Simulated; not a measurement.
# HgF (I4/mmm, No. 139; cell taken from a computed entry)

The numbers are results of LDA (plane waves, PAW), not measurements.

Run with plane-wave cutoff 520 eV, 14×14×14 k mesh, Fermi–Dirac smearing 0.01 eV, scalar-relativistic PAW data made under PBE.

Cell (relaxed at this level):

```xyz
4
Lattice="-1.7684 1.7684 5.4419 1.7684 -1.7684 5.4419 1.7684 1.7684 -5.4419" Properties=species:S:1:pos:R:3 pbc="T T T"
Hg     0.0000     0.0000     9.6309
Hg     0.0000     0.0000     1.2529
F      0.0000     0.0000     7.5024
F      0.0000     0.0000     3.3814
```

| Quantity | Result |
|---|---|
| band gap | 1.32 eV (on the SCF k mesh) |
| direct gap at Γ | 6.07 eV |
| bulk modulus | 47.3 GPa |

Note: the relaxation could not lower the start's symmetry, so the cell can be a saddle point above a distorted one; the bulk modulus is −V dP/dV from two relaxed cells at ±2 % in volume.

Spin–orbit coupling is not included.

The program is a code for electronic structure.
